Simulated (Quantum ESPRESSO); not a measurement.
## Quantum ESPRESSO run on LaAl2Ag3 (P6/mmm, 6 atoms in the cell): self-consistent single point

Method: PBEsol, GBRV 1.5 ultrasoft (PBESOL) pseudopotentials (plane waves; Quantum ESPRESSO).

This input was run:

```fortran
&CONTROL
 calculation = 'scf'
 prefix = 'laal2ag3'
 outdir = './work'
 pseudo_dir = './'
 verbosity = 'high'
 tprnfor = .true.
 tstress = .true.
/
&SYSTEM
 ibrav = 4
 celldm(1) = 10.5163254776
 celldm(3) = 0.812398953192
 nat = 6
 ntyp = 3
 ecutwfc = 40
 ecutrho = 320
 occupations = 'smearing'
 smearing = 'marzari-vanderbilt'
 degauss = 0.0099958
/
&ELECTRONS
 conv_thr = 1.0d-10
/
ATOMIC_SPECIES
Al    26.9815  al_pbesol_v1.uspp.F.UPF
La   138.9055  la_pbesol_v1.uspp.F.UPF
Ag   107.8682  ag_pbesol_v1.4.uspp.F.UPF
ATOMIC_POSITIONS {crystal}
Al    0.3333333333    0.6666666667    0.0000000000
Al    0.6666666667    0.3333333333    0.0000000000
La    0.0000000000    0.0000000000    0.0000000000
Ag    0.5000000000    0.0000000000    0.5000000000
Ag    0.5000000000    0.5000000000    0.5000000000
Ag    0.0000000000    0.5000000000    0.5000000000
K_POINTS {automatic}
5 5 5  0 0 0
```

Log, with long lists cut:

```
     G-vector sticks info
     --------------------
     sticks:   dense  smooth     PW     G-vecs:    dense   smooth      PW
     Sum        2419    1225    349                79123    28031    4327

     bravais-lattice index     =            4
     lattice parameter (alat)  =      10.5163  a.u.
     unit-cell volume          =     818.2614 (a.u.)^3
     number of atoms/cell      =            6
     number of atomic types    =            3
     number of electrons       =        74.00
     number of Kohn-Sham states=           44
     kinetic-energy cutoff     =      40.0000  Ry
     charge density cutoff     =     320.0000  Ry
     scf convergence threshold =      1.0E-10
     mixing beta               =       0.7000
     number of iterations used =            8  plain     mixing
     Exchange-correlation= SLA  PW   PSX  PSC
                           (   1   4  10   8   0   0   0)

     crystal axes: (cart. coord. in units of alat)
               a(1) = (   1.000000   0.000000   0.000000 )
               a(2) = (  -0.500000   0.866025   0.000000 )
               a(3) = (   0.000000   0.000000   0.812399 )

     reciprocal axes: (cart. coord. in units 2 pi/alat)
               b(1) = (  1.000000  0.577350 -0.000000 )
               b(2) = (  0.000000  1.154701  0.000000 )
               b(3) = (  0.000000 -0.000000  1.230922 )

     ./al_pbesol_v1.uspp.F.UPF
     Pseudo is Ultrasoft + core correction, Zval =  3.0
     Using radial grid of  893 points,  3 beta functions with:
     Q(r) pseudized with  8 coefficients,  rinner =    0.900   0.900   0.900
                                                       0.900   0.900

     ./la_pbesol_v1.uspp.F.UPF
     Pseudo is Ultrasoft + core correction, Zval = 11.0
     Using radial grid of  995 points,  8 beta functions with:
     Q(r) pseudized with  8 coefficients,  rinner =    1.700   1.700   1.700
   [... lines left out ...]

   Crystallographic axes

     site n.     atom                  positions (cryst. coord.)
         1        Al     tau(   1) = (  0.3333333  0.6666667  0.0000000  )
         2        Al     tau(   2) = (  0.6666667  0.3333333  0.0000000  )
         3        La     tau(   3) = (  0.0000000  0.0000000  0.0000000  )
         4        Ag     tau(   4) = (  0.5000000  0.0000000  0.5000000  )
         5        Ag     tau(   5) = (  0.5000000  0.5000000  0.5000000  )
         6        Ag     tau(   6) = (  0.0000000  0.5000000  0.5000000  )

     number of k points=    15  Marzari-Vanderbilt smearing, width (Ry)=  0.0100
                       cart. coord. in units 2pi/alat
        k(    1) = (   0.0000000   0.0000000   0.0000000), wk =   0.0160000
        k(    2) = (   0.0000000   0.0000000   0.2461845), wk =   0.0320000
        k(    3) = (   0.0000000   0.0000000   0.4923689), wk =   0.0320000
   [... 12 lines left out ...]

     Dense  grid:    79123 G-vectors     FFT dimensions: (  60,  60,  50)

     Smooth grid:    28031 G-vectors     FFT dimensions: (  45,  45,  36)

     Initial potential from superposition of free atoms

     starting charge      72.4658, renormalised to      74.0000

     negative rho (up, down):  7.822E-02 0.000E+00
     Self-consistent Calculation

     iteration #  1     ecut=    40.00 Ry     beta= 0.70
     Davidson diagonalization with overlap

---- Real-time Memory Report at c_bands before calling an iterative solver
           750 MiB given to the printing process from OS
            98 MiB allocation reported by mallinfo(arena+hblkhd)
------------------
     ethr =  1.00E-02,  avg # of iterations =  2.0

     total energy              =    -990.43360570 Ry
     estimated scf accuracy    <      16.07034891 Ry

     iteration #  2     ecut=    40.00 Ry     beta= 0.70
     Davidson diagonalization with overlap

---- Real-time Memory Report at c_bands before calling an iterative solver
           798 MiB given to the printing process from OS
           133 MiB allocation reported by mallinfo(arena+hblkhd)
------------------
     ethr =  1.00E-02,  avg # of iterations =  5.5

     total energy              =    -998.50767406 Ry
     estimated scf accuracy    <      38.37579999 Ry

     iteration #  3     ecut=    40.00 Ry     beta= 0.70
   [... lines left out ...]
     estimated scf accuracy    <       3.25348915 Ry

   [... 11 blocks of this kind left out ...]

     iteration # 15     ecut=    40.00 Ry     beta= 0.70
     Davidson diagonalization with overlap

---- Real-time Memory Report at c_bands before calling an iterative solver
           806 MiB given to the printing process from OS
           140 MiB allocation reported by mallinfo(arena+hblkhd)
------------------
     ethr =  3.82E-13,  avg # of iterations =  5.0

     negative rho (up, down):  5.922E-02 0.000E+00

     total energy              =   -1002.28544238 Ry
     estimated scf accuracy    <          1.4E-10 Ry

     iteration # 16     ecut=    40.00 Ry     beta= 0.70
     Davidson diagonalization with overlap

---- Real-time Memory Report at c_bands before calling an iterative solver
           806 MiB given to the printing process from OS
           140 MiB allocation reported by mallinfo(arena+hblkhd)
------------------
     ethr =  1.94E-13,  avg # of iterations =  2.7

     negative rho (up, down):  5.922E-02 0.000E+00
     End of self-consistent calculation

          k = 0.0000 0.0000 0.0000 (  3533 PWs)   bands (ev):

   -79.5621 -79.5472 -79.5472 -43.1611 -43.0908 -43.0727 -43.0727 -43.0469
   -43.0469 -42.9565 -42.9565 -42.9344 -20.0234  -3.7845  -3.7845  -3.5328
     4.1529   6.2565   6.4344   6.8675   6.8675   7.3025   7.4713   7.4713
     7.4799   7.4799   8.6627   8.6927   8.6927   8.8229   8.8229   9.2900
     9.8540  11.5850  11.6913  11.6913  12.6428  13.4572  13.4572  14.6903
    14.6904  14.7195  14.8037  14.8868

     occupation numbers
     1.0000   1.0000   1.0000   1.0000   1.0000   1.0000   1.0000   1.0000
     1.0000   1.0000   1.0000   1.0000   1.0000   1.0000   1.0000   1.0000
     1.0000   1.0000   1.0000   1.0000   1.0000   1.0000   1.0000   1.0000
     1.0000   1.0000   1.0000   1.0000   1.0000   1.0000   1.0000   1.0000
     1.0000   1.0000   1.0000   1.0000   1.0407   0.0000   0.0000   0.0000
     0.0000   0.0000   0.0000   0.0000

          k = 0.0000 0.0000 0.2462 (  3515 PWs)   bands (ev):

   -79.5621 -79.5472 -79.5472 -43.1612 -43.0908 -43.0729 -43.0729 -43.0469
   -43.0469 -42.9560 -42.9560 -42.9343 -20.0212  -3.7823  -3.7823  -3.5868
     4.4671   6.2202   6.2393   6.9022   6.9022   7.4030   7.4863   7.4863
     7.6962   7.6962   8.6500   8.6899   8.6899   8.8301   8.8301   9.8542
     9.8641   9.8871  11.3218  11.3218  13.0381  13.0381  14.0064  14.6288
    14.6288  14.6911  14.7502  14.7503

     occupation numbers
     1.0000   1.0000   1.0000   1.0000   1.0000   1.0000   1.0000   1.0000
     1.0000   1.0000   1.0000   1.0000   1.0000   1.0000   1.0000   1.0000
     1.0000   1.0000   1.0000   1.0000   1.0000   1.0000   1.0000   1.0000
     1.0000   1.0000   1.0000   1.0000   1.0000   1.0000   1.0000   1.0000
     1.0000   1.0000   1.0000   1.0000   0.0415   0.0415   0.0000   0.0000
     0.0000   0.0000   0.0000   0.0000

   [... 13 blocks of this kind left out ...]

     the Fermi energy is    12.9156 ev

!    total energy              =   -1002.28544238 Ry
     estimated scf accuracy    <          2.0E-11 Ry
     smearing contrib. (-TS)   =      -0.00012829 Ry
     internal energy E=F+TS    =   -1002.28531409 Ry

     The total energy is F=E-TS. E is the sum of the following terms:
     one-electron contribution =    -615.58193259 Ry
     hartree contribution      =     335.69133350 Ry
     xc contribution           =    -143.33650079 Ry
     ewald contribution        =    -579.05821420 Ry

     convergence has been achieved in  16 iterations

     negative rho (up, down):  5.922E-02 0.000E+00

     Forces acting on atoms (cartesian axes, Ry/au):

     atom    1 type  1   force =    -0.00000000   -0.00000000   -0.00000000
   [... zero for the other atoms too ...]

     Total force =     0.000000     Total SCF correction =     0.000000

     negative rho (up, down):  5.922E-02 0.000E+00
          total   stress  (Ry/bohr**3)                   (kbar)     P=      -30.73
  -0.00004895   0.00000000   0.00000000           -7.20        0.00        0.00
   0.00000000  -0.00004895   0.00000000            0.00       -7.20        0.00
   0.00000000   0.00000000  -0.00052881            0.00        0.00      -77.79

   JOB DONE.
```

The run converged in 16 iterations.

The starting cell comes from a database of published, mostly measured structures (it also holds non-ambient and calculated ones), without a prior relaxation at this level. With a pressure of about -3 GPa the cell is away from its equilibrium volume at this level.

Cost on one core of a shared machine: roughly 90 s.
